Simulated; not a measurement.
# Relaxation of the atoms of CdGeO₃ (R-3, 10 atoms in the cell) at several settings

```
CdGeO3
1.0
    2.59721     1.49950     5.08564
   -2.59721     1.49950     5.08564
    0.00000    -2.99899     5.08564
Cd Ge O
2 2 6
Direct
  0.63257   0.63257   0.63257
  0.36743   0.36743   0.36743
  0.84046   0.84046   0.84046
  0.15954   0.15954   0.15954
  0.03495   0.43968   0.81225
  0.96505   0.56032   0.18775
  0.81225   0.03495   0.43968
  0.18775   0.96505   0.56032
  0.43968   0.81225   0.03495
  0.56032   0.18775   0.96505
```

Base: revPBE, default PAW files made with PBE run with an electronic-structure code. Its settings: basis.ecutwfc = 30.9 Ry; kpoints.mp_grid.grid = 4 4 4; hamiltonian.xc = revpbe; hamiltonian.pseudopotentials = {kind: paw} (the program's default PAW files); scf.occupations.method = fixed. Starting volume 11.88 Å³ per atom.

Each line gives the change from the base single point and the result:

- atoms moved at random; relax: default → atoms; relax.f_tol: default → 0.005 eV/Å: pressure 2.26 GPa; largest force (vector length) 0.001 eV/Å; relaxation steps 7; free energy against the base single point -0.1 meV/atom.
- atoms moved at random; relax: default → atoms; relax.f_tol: default → 0.03 eV/Å: pressure 2.25 GPa; largest force (vector length) 0.006 eV/Å; relaxation steps 5; free energy against the base single point -0.1 meV/atom.
- atoms moved at random; scf.convergence.dr2_threshold: default (1e-07 eV) → 0.001 eV; relax: default → atoms; relax.f_tol: default → 0.03 eV/Å: pressure 2.23 GPa; largest force (vector length) 0.015 eV/Å; relaxation steps 6; free energy against the base single point -0.1 meV/atom.

The starting cell comes from a database of computed structures (which also holds hypothetical and non-ambient phases and stackings), without a prior relaxation at this level. The program's pressure includes its estimate of the finite-basis (Pulay) stress.

Keys are those of the program.
